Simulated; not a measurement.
The starting structures come from a database of crystals and need not be the phases stable at ambient conditions.

Given:

```
CoFe
1.0
    1.41673    -2.00725     0.00000
    1.41673     2.00725     0.00000
    0.00000     0.00000     3.99452
Fe Co
1 1
Direct
  0.50000   0.50000   0.50000
  0.00000   0.00000   0.00000
```

Space group of this cell: Cmmm. The cell is taken as given; by PBEsol its mean pressure is -8.2 GPa.

Signs of the converged moments (0: under 0.4 μB), in the order of the atoms: + +.

These are PBEsol (plane waves, PAW) values and carry that method's errors.

Varied: the period of the mesh of the couplings. Costs are rough processor-time ratios of whole runs on one shared host; the tightest setting serves as the reference and is not exact either. The collinear order is imposed.

| setting | rough cost against the tightest | mean-field ordering temperature (K) |
|---|---|---|
| 8×8×6 | about 1/60 | 2240 |
| 10×10×6 | about 1/40 | 2170 |
| 14×14×8 | about 1/9 | 2120 |
| 16×16×10 | about 1/3 | 2140 |
| 20×20×12 | 1 | ? |

Estimate from the trend what the tightest setting gives. Which is the loosest setting from which on the mean-field ordering temperature stays within 220 K of that, and at what cost?

The tightest setting gives 2160 K. 8×8×6 suffices; its cost against the tightest setting's is about 1/60. Every setting of the series meets this tolerance; the loosest misses by 87 K.
